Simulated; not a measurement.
Consider Ge in the diamond structure (space group Fd-3m, No. 227; a = 5.700 Å).

Modification: cell and atoms relaxed at P = 5 GPa.

Levels (PAW): PBE-D3(BJ) (420 eV, no spin-orbit coupling); PBE+SOC (420 eV, noncollinear with spin-orbit coupling).

The geometry is relaxed with PBE-D3(BJ).

PBE-D3(BJ) lowest conduction level above the VBM at special points: L 0.32 eV; Γ 0.44 eV; X 0.69 eV; U 1.13 eV
PBE-D3(BJ) electron mass: 0.078, 0.078, 1.5 mₑ
PBE-D3(BJ) smallest direct gap: 0.44 eV
PBE-D3(BJ) valence-band top at Γ: 0.00, 0.00, 0.00 eV

With PBE+SOC at the same geometry, the lowest conduction level above the VBM at special points changes from L 0.32 eV; Γ 0.44 eV; X 0.69 eV; U 1.13 eV to L 0.22 eV; Γ 0.35 eV; X 0.59 eV; U 1.03 eV; the electron mass (principal values) stays 0.078, 0.078, 1.5 mₑ; the smallest direct gap drops by 0.10 eV (0.44 eV → 0.35 eV); the valence-band top at Γ (three highest Kramers pairs, from the VBM) changes from 0.00, 0.00, 0.00 eV to 0.00, 0.00, -0.30 eV. The threefold valence maximum splits by Δso ≈ 0.30 eV.

Some levels are single points on a geometry relaxed with another level. The spin-orbit shifts are approximate. Masses are band curvatures over ±0.01 Å⁻¹ around the edge. One number stands for values within 4 % of each other. Relaxations keep the symmetry of their start, so a distortion to a lower symmetry or another phase is not found. The base started in C2/m and relaxed to Fd-3m at this level. A zero or small gap at this level can be the functional's error rather than a property of the material.
